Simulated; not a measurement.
# GeS, response to strain

Base system: GeS in the GeS type structure (space group Pnma, No. 62; a = 10.661 Å, b = 3.681 Å, c = 4.356 Å; layered, stacked along the Cartesian x axis). Axes: x, y, z lie along a, b, c of the conventional cell.

Strains are applied to the cell and any free atomic positions relax; under biaxial strain the out-of-plane vector relaxes too.

Level of theory: PBE-D3(BJ), spin-orbit coupling left out.

Notes on the quantities. pressure: mean of the normal stresses, compression positive.

```json
[
 {"case": "base", "shortest interatomic distance": "2.462 Å", "space group": "Pnma (No. 62)", "pressure": "0.00 GPa", "gap character": "indirect, Γ–Z (67 % along) → Γ"},
 {"case": "biaxial strain +1.25 %, plane normal [001], relaxed out of plane", "shortest interatomic distance": "2.458 Å", "space group": "Pnma (No. 62)", "pressure": "-0.54 GPa", "gap character": "indirect, Γ–Z (67 % along) → Γ"},
 {"case": "uniaxial strain ε_xx = +0.29 %", "shortest interatomic distance": "2.463 Å", "space group": "Pnma (No. 62)", "pressure": "-0.17 GPa", "gap character": "indirect, Γ–Z (67 % along) → Γ"},
 {"case": "tensor shear ε_xy = −3.44 %", "shortest interatomic distance": "2.456 Å", "space group": "P2_1/c (No. 14)", "pressure": "0.38 GPa", "gap character": "direct at Γ"}
]
```

Stability against distortions was not tested. The D3 term's C6 switches between coordination references near this geometry, which can add small steps to energies. k-point labels follow each cell's own Brillouin zone.
